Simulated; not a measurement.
**silicon (1 1 1) on zinc-blende GaP (1 1 1) (film strained to the substrate, started from cuts of the bulks and a machine-learned relaxation; metallic at this level, with no gap by band count; slabs Ga5P5 and Si8, both on their formulas)**

A periodic stack without vacuum, silicon (1 1 1) on zinc-blende GaP (1 1 1) (film strained to the substrate, started from cuts of the bulks and a machine-learned relaxation; metallic at this level, with no gap by band count; slabs Ga5P5 and Si8, both on their formulas): substrate slab Ga5P5, film Si8, surface cells [[0, 1], [-1, 0]] and [[0, -1], [1, 0]], film strained by +0.7 and +0.7 %, outermost planes P/Ga and Si/Si as cut, which need not be the usual terminations.

The start was prepared with a machine-learned potential, and the result is one local minimum, with the in-plane cell held and forces under 0.04 eV/Å; the film can end far from its bulk form.

Values marked by level come from PBE (plane waves to 420 eV, PAW); HSE06 (plane waves to 420 eV, PAW). Geometries and values that name no level are of the first. Spin–orbit coupling is left out; PBE gaps are too small against experiment. Its k-point mesh 7×7×1, Fermi–Dirac width 0.05 eV. HSE06 ran on meshes of its own (6×6×6, 3×3×5); its edges and gaps are taken over the mesh and over extra points off it, mostly where PBE has its edges.

The interface area comes out as 13.1 Å², the period is 28.50 Å and the heights between the nearest atoms of the two slabs at the two interfaces comes out as 0.88 and 0.72 Å. The Ga–Si contacts across the interfaces within 1.22 times the sum of covalent radii is 3, mean 2.41 Å. The P–Si contacts across the interfaces within 1.22 times the sum of covalent radii is 3, mean 2.36 Å, the two interfaces is unlike, so that offsets are their mean and the valence offset, film less substrate (PBE, at the middle of a substrate layer that carries a field) comes out as +0.39 eV. The valence offset, film less substrate (HSE06 edges on the PBE line-up, at the middle of a substrate layer that carries a field) is +0.48 eV. The conduction offset (HSE06 edges on the PBE line-up, at the middle of a substrate layer that carries a field) comes out as -0.74 eV and the spin-polarised check at this geometry is falls back to no moment. The slope of the mean potential energy in the substrate is +8.0 MV/cm × e.

```
CELL_PARAMETERS angstrom
      3.89413     0.00008    -0.04191
     -1.94698     3.37239     0.05242
      2.25452    -1.39083    28.46175
ATOMIC_POSITIONS crystal
  Ga 0.76734 0.27423 0.09437
  Ga 0.06360 0.97801 0.20538
  Ga 0.35995 0.68151 0.31706
  Ga 0.65613 0.38524 0.42884
  Ga 0.95245 0.08908 0.54007
  P  0.79576 0.24581 0.00950
  P  0.09181 0.94977 0.12092
  P  0.38789 0.65370 0.23260
  P  0.68420 0.35724 0.34435
  P  0.98027 0.06110 0.45644
  Si 0.27544 0.76610 0.57096
  Si 0.24749 0.79426 0.65367
  Si 0.90488 0.13688 0.68149
  Si 0.87750 0.16405 0.76459
  Si 0.53509 0.50647 0.79185
  Si 0.50737 0.53410 0.87512
  Si 0.16517 0.87631 0.90174
  Si 0.13749 0.90408 0.98428
```
